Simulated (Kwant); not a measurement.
Model: Hückel tight-binding model, one pz orbital an atom, one spin, coherent transport at 0 K (Kwant). Conductance is in e²/h.

System: π system c1ccc2cc3cc4ccccc4cc3cc2c1 between two chain leads. The π system is taken as planar. Atoms are numbered from 0 in the order of the SMILES. Site energies (eV, carbon 0): [0.0, 0.0, 0.0, 0.0, 0.0, 0.0, 0.0, 0.0, 0.0, 0.0, 0.0, 0.0, 0.0, 0.0, 0.0, 0.0, 0.0, 0.0]. Bonds (i, j, β in eV): (0,1,-2.7) (1,2,-2.7) (2,3,-2.7) (3,4,-2.7) (4,5,-2.7) (5,6,-2.7) (6,7,-2.7) (7,8,-2.7) (8,9,-2.7) (9,10,-2.7) (10,11,-2.7) (11,12,-2.7) (12,13,-2.7) (13,14,-2.7) (14,15,-2.7) (15,16,-2.7) (16,17,-2.7) (17,0,-2.7) (16,3,-2.7) (14,5,-2.7) (12,7,-2.7). Leads: chains of hopping −4.1 eV, joined by −0.54 eV to atoms 0 and 6.

Site energies and bond integrals are typed Hückel values.

Sweep values stay those of the base run.

One input was changed, with this effect: transmission at E = 0 < 1e-12 → 0.00100.

Problem. Which change was it?
A) contacts moved from atoms [0, 6] to [0, 17]
B) contacts moved from atoms [0, 6] to [0, 15]
C) contacts moved from atoms [0, 6] to [0, 4]
D) contacts moved from atoms [0, 6] to [0, 13]
E) contacts moved from atoms [0, 6] to [2, 4]
F) contacts moved from atoms [0, 6] to [2, 8]

Solution. B, contacts moved from atoms [0, 6] to [0, 15]
